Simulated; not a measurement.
Start of a relaxation of (Si,Sn) alloy cell Sn7Si (diamond start), prepared with a machine-learned potential:

```yaml
crystal:
  lattice:
    - [0.26559, 7.42661, 7.45830]
    - [6.39941, 1.13722, 6.59519]
    - [6.40565, 6.56667, 1.13086]
  atoms:
    - { symbol: Sn, position: [0.08389, 0.00199, 0.96439] }
    - { symbol: Sn, position: [0.87096, 0.09999, 0.58690] }
    - { symbol: Sn, position: [0.89441, 0.62337, 0.08607] }
    - { symbol: Sn, position: [0.03252, 0.49906, 0.54871] }
    - { symbol: Sn, position: [0.41647, 0.03337, 0.07304] }
    - { symbol: Si, position: [0.52964, 0.96264, 0.46598] }
    - { symbol: Si, position: [0.54069, 0.46043, 0.97050] }
    - { symbol: Sn, position: [0.47659, 0.51085, 0.49441] }
    - { symbol: Sn, position: [0.04888, 0.19290, 0.14494] }
    - { symbol: Sn, position: [0.20899, 0.07985, 0.53374] }
    - { symbol: Sn, position: [0.21410, 0.54417, 0.11118] }
    - { symbol: Sn, position: [0.10666, 0.66244, 0.66333] }
    - { symbol: Sn, position: [0.71193, 0.07258, 0.08080] }
    - { symbol: Sn, position: [0.57052, 0.06308, 0.63740] }
    - { symbol: Sn, position: [0.61075, 0.61956, 0.05328] }
    - { symbol: Sn, position: [0.68182, 0.57139, 0.58084] }
```

Level of theory: PBE (plane waves to 420 eV, PAW). No spin–orbit coupling. Its k-point mesh 4×4×4, Fermi–Dirac width 0.01 eV.

Held fixed: nothing of the cell; free forces relaxed under 0.03 eV/Å.

Question: What does it relax into, and how much energy is released?

Answer: The energy falls by 1.884 eV, and the end has space group P1.

```yaml
crystal:
  lattice:
    - [-0.01392, 6.29861, 6.30389]
    - [6.16028, 0.06506, 6.23868]
    - [6.16396, 6.23479, 0.06169]
  atoms:
    - { symbol: Sn, position: [0.05286, 0.94654, 0.07156] }
    - { symbol: Sn, position: [0.91357, 0.27373, 0.39876] }
    - { symbol: Sn, position: [0.91473, 0.77262, 0.89727] }
    - { symbol: Sn, position: [0.05249, 0.44752, 0.57245] }
    - { symbol: Sn, position: [0.42753, 0.94684, 0.07123] }
    - { symbol: Si, position: [0.53257, 0.90543, 0.52915] }
    - { symbol: Si, position: [0.53250, 0.40493, 0.03006] }
    - { symbol: Sn, position: [0.42610, 0.44760, 0.57270] }
    - { symbol: Sn, position: [0.10641, 0.33029, 0.95651] }
    - { symbol: Sn, position: [0.16763, 0.03039, 0.65489] }
    - { symbol: Sn, position: [0.16754, 0.52954, 0.15559] }
    - { symbol: Sn, position: [0.10673, 0.83142, 0.45510] }
    - { symbol: Sn, position: [0.65251, 0.03474, 0.15917] }
    - { symbol: Sn, position: [0.64690, 0.03080, 0.65485] }
    - { symbol: Sn, position: [0.64685, 0.52997, 0.15610] }
    - { symbol: Sn, position: [0.65192, 0.53531, 0.66011] }
```
